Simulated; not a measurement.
## CsPbCl3, response to strain

Base system: CsPbCl3 in the cubic perovskite structure (space group Pm-3m, No. 221; a = 5.7357 Å). Axes: x, y, z lie along the cube axes.

Strains are applied to the cell and any free atomic positions relax; under biaxial strain the out-of-plane vector relaxes too; under stress the whole cell relaxes.

Level of theory: PBE/PAW, without spin-orbit coupling, earlier PAW set.

| variant | band gap | gap character | electron mass | shortest interatomic distance |
|---|---|---|---|---|
| base | 2.22 eV | direct at R | 0.12, 0.93, 0.93 mₑ (at R) | 2.868 Å |
| biaxial strain −0.56 %, plane normal [001], relaxed out of plane | 2.15 eV | direct at A | 0.12 mₑ out of plane, 0.91 mₑ in plane (at R) | 2.852 Å |
| isotropic strain −1.20 % | 2.08 eV | direct at R | 0.11, 0.88, 0.88 mₑ (at R) | 2.833 Å |
| uniaxial stress, 2 GPa tension along x | 2.06 eV | direct at A | 0.14 mₑ along x, 0.93 mₑ across (at R) | 2.845 Å |

With Pb present, leaving out spin-orbit coupling can change the band edges. Masses are band curvatures over ±0.01 Å⁻¹ around the edge. Beyond what the load breaks, stability against distortions was not tested. Many cubic perovskites are stable only at high temperature; tilts and polar distortions were not tested. This is not the structure that CsPbCl3 has at room temperature and ambient pressure. Labels are those of the standard path for the cell's own space group.
